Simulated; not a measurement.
## Rutile ZnF2

All values below come from Hartree–Fock (plane waves, PAW).

Run with plane-wave cutoff 460 eV, 6×6×8 k mesh (along the axes of the cell as run), Fermi–Dirac smearing 0.01 eV, scalar-relativistic PAW data made under PBE.

Cell (measured lattice):

```yaml
crystal:
  lattice:
    - [4.70400, 0.00000, 0.00000]
    - [0.00000, 4.70400, 0.00000]
    - [0.00000, 0.00000, 3.13400]
  atoms:
    - { symbol: Zn, position: [0.00000, 0.00000, 0.00000] }
    - { symbol: Zn, position: [0.50000, 0.50000, 0.50000] }
    - { symbol: F, position: [0.30240, 0.30240, 0.00000] }
    - { symbol: F, position: [0.80240, 0.19760, 0.50000] }
    - { symbol: F, position: [0.19760, 0.80240, 0.50000] }
    - { symbol: F, position: [0.69760, 0.69760, 0.00000] }
```

| Item | Value |
|---|---|
| band gap | 17.06 eV (on the SCF k mesh) (indirect) |
| smallest direct gap on the k points sampled | 17.26 eV |

Measured, for comparison: band gap 7.5 ± 0.5 eV (temperature not stated, midpoint of the printed range; as tabulated in Kurzydłowski et al. (2020), arXiv:1912.01850). Computed (rounded) less measured: band gap not scored (a reference that its source doubts or gives as a wide range).

Note: cell and atoms aren't relaxed at this level (largest force component 0.04 eV/Å, pressure 2.6 GPa).

Computed values are for the static lattice.
